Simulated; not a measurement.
Start from BN (space group P6_3/mmc, No. 194; a = 2.506 Å, c = 6.615 Å; layered, stacked along the Cartesian z axis).

(Cell as relaxed with PBE-D3(BJ).)

Levels (PAW): PBE-D3(BJ) (420 eV, no spin-orbit coupling); r2SCAN+rVV10 (500 eV, without spin-orbit coupling).

Each level relaxes its own structure.

| base | PBE-D3(BJ) | r2SCAN+rVV10 |
|---|---|---|
| volume per atom | 9.00 Å³ | 8.83 Å³ |
| lattice parameter a | 2.506 Å | 2.501 Å |
| band gap | 4.24 eV | 4.73 eV |

Now apply this change: electrons 2.0×10^22 cm⁻³, on a uniform background at fixed cell.

```json
[
 {"quantity": "Fermi level relative to the doped band's edge (positive inside the band; to 0.05 eV)", "PBE-D3(BJ)": "+0.85 eV", "r2SCAN+rVV10": "+0.95 eV"},
 {"quantity": "gap between the host's bands", "PBE-D3(BJ)": "4.18 eV", "r2SCAN+rVV10": "4.57 eV"},
 {"quantity": "shift of the gap caused by the change", "PBE-D3(BJ)": "-0.05 eV", "r2SCAN+rVV10": "-0.16 eV"}
]
```

PBE-D3(BJ)'s Fermi level from band edge lies 0.10 eV below r2SCAN+rVV10's; PBE-D3(BJ)'s gap between the host's bands lies 0.39 eV below r2SCAN+rVV10's; PBE-D3(BJ)'s shift of the gap caused by the change lies 0.11 eV above r2SCAN+rVV10's. Neither level is exact; r2SCAN+rVV10 is the comparison here, not a measurement.

Carriers are added with a uniform compensating background; total energy and stress of such cells depend on the potential's zero and are not compared; many-body gap narrowing is missing at this level. Stability against distortions was not tested.
